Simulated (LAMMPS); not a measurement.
An MD run on a melt made from Cu (fcc), 256 atoms, at 1360 K and 0 GPa, brought to that temperature within a few picoseconds.

Method: classical MD, pair style bop, file AlCu.bop.table; code LAMMPS.

```yaml
state_found: liquid
density: 8.531 ± 0.003 g/cm³
volume_per_atom: 12.370 ± 0.004 Å³
enthalpy_per_atom: -2.967 ± 0.002 eV
first peak of g(r): 2.47 Å, height 2.7
coordination_number: 13.1 (counted to 3.38 Å)
most common Cu-Cu-Cu angle: in the 3° bin centred on 55.5° (mean of all 96°)
self-diffusion coefficient of Cu (not corrected for cell size; error set to 5 % at least): (2.9 ± 0.1) × 10^-5 cm²/s
mean_frequency_of_the_velocity_spectrum: 4.7 THz
cost: very roughly 14 core-minutes
```

Potential: file AlCu.bop.table of the LAMMPS distribution; its header cites Zhou, Ward, and Foster, Phys. Chem. Chem. Phys., under consideration.

States go by the mean squared displacement: a species diffuses where it passes 1.5 Å², still rises and gives D over 1e-6 cm²/s; a crystal has left its structure where atoms lie 0.35 Å off their sites on average or a cubic box changes its shape by 3 %.

The ± values are statistical; the model's systematic error is not in them.

```csv
angle (°),"probability per degree, Cu-Cu-Cu"
34.50,0.0000
37.50,0.0003
40.50,0.0016
43.50,0.0046
46.50,0.0085
49.50,0.0122
52.50,0.0142
55.50,0.0151
58.50,0.0140
61.50,0.0123
64.50,0.0103
67.50,0.0088
70.50,0.0074
73.50,0.0069
76.50,0.0065
79.50,0.0065
82.50,0.0068
85.50,0.0071
88.50,0.0078
91.50,0.0084
94.50,0.0087
97.50,0.0094
100.5,0.0098
103.5,0.0101
106.5,0.0101
109.5,0.0101
112.5,0.0098
115.5,0.0092
118.5,0.0089
121.5,0.0081
124.5,0.0077
127.5,0.0072
130.5,0.0068
133.5,0.0064
136.5,0.0062
139.5,0.0057
142.5,0.0054
145.5,0.0051
148.5,0.0047
151.5,0.0044
154.5,0.0041
157.5,0.0036
160.5,0.0031
163.5,0.0028
166.5,0.0023
169.5,0.0019
172.5,0.0013
175.5,0.0007
178.5,0.0003
```
